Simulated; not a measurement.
A set of cells, compared by their work function (top / bottom face where they differ).

Cell A: a slab of Co (hcp, P6₃/mmc) cut along (0001), 7 atoms, hexagonal cell of 2.49 Å (5.4 Å²), symmetry P-6m2 within 0.02 Å, 12.0 Å thick under 16 Å of vacuum, in-plane vectors held at the crystal's; planes from bottom to top: Co × 7; all atoms within 0.5 Å of the crystal's sites, in a cell too small to show a reconstruction; spin state with PBE: parallel moments, net moment 11.5 μB a cell, k-point mesh 21×21×1.
```
CELL_PARAMETERS angstrom
      2.49334     0.00000     0.00000
      1.24667     2.15929     0.00000
      0.00000     0.00000    28.08385
ATOMIC_POSITIONS crystal
  Co 0.00000 0.00000 0.28590
  Co 0.66667 0.66667 0.35568
  Co 0.00000 0.00000 0.42838
  Co 0.66667 0.66667 0.50000
  Co 0.00000 0.00000 0.57162
  Co 0.66667 0.66667 0.64432
  Co 0.00000 0.00000 0.71410
```

Cell B: a slab of Co (hcp, P6₃/mmc) cut along (0001), 9 atoms, hexagonal cell of 2.49 Å (5.4 Å²), symmetry P-6m2 within 0.02 Å, 13.9 Å thick under 16 Å of vacuum, in-plane vectors held at the crystal's; planes from bottom to top: H | Co × 7 | H; added, foreign or displaced atoms, above the top plane and below the bottom plane: two times H bound to 3 Co at 1.70 Å; spin state with PBE: parallel moments, net moment 10.6 μB a cell, k-point mesh 21×21×1.
```yaml
crystal:
  lattice:
    - [2.49334, 0.00000, 0.00000]
    - [1.24667, 2.15929, 0.00000]
    - [0.00000, 0.00000, 29.44037]
  atoms:
    - { symbol: Co, position: [0.00000, 0.00000, 0.29493] }
    - { symbol: Co, position: [0.66667, 0.66667, 0.36293] }
    - { symbol: Co, position: [0.00000, 0.00000, 0.43151] }
    - { symbol: Co, position: [0.66667, 0.66667, 0.50000] }
    - { symbol: Co, position: [0.00000, 0.00000, 0.56849] }
    - { symbol: Co, position: [0.66667, 0.66667, 0.63707] }
    - { symbol: Co, position: [0.00000, 0.00000, 0.70507] }
    - { symbol: H, position: [0.33333, 0.33333, 0.73576] }
    - { symbol: H, position: [0.33333, 0.33333, 0.26424] }
```

Plane-wave PAW calculations with the program, its default PAW set, cutoff 420 eV. The structures are at rest with PBE, within the held lattices. Neutral cells; Fermi-Dirac smearing of at most 0.10 eV in the solids, energies taken to zero width. The structures are the rest points that the relaxations reached, not proven lowest. No search over spin orders was made beyond those shown. No correction for cell size. A dispersion term ran beside these levels; it doesn't touch the electrons. Vacuum level less Fermi level; the slabs are metallic.

**Question.** Give the work function (top / bottom face where they differ) (eV) at the level PBE, cell by cell.

**Answer.** 
```tsv
system	PBE
A	4.96
B	4.86
```

With PBE the top face's value of A exceeds that of B by 0.1 eV.
